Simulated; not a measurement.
Results of r²SCAN (PAW) for CsCl-type TlI (high-temperature phase).

Run with plane-wave cutoff 500 eV, 10×10×10 k mesh, Fermi–Dirac smearing 0.05 eV, scalar-relativistic PAW data made under PBE.

Computed at the level's own relaxed cell.

Task: Estimate the volume per atom, equilibrium lattice constant a and band gap that the calculation returns.

Result: 
volume per atom: 38.21 Å³/atom
equilibrium lattice constant a: 4.244 Å
band gap: 2.11 eV (on the SCF k mesh)

Spin–orbit coupling is not included; with these elements it can move the gap by several tenths of an eV or more.

The computed numbers hold no vibrational or temperature effects.

Computing time: very roughly 50 core-seconds.
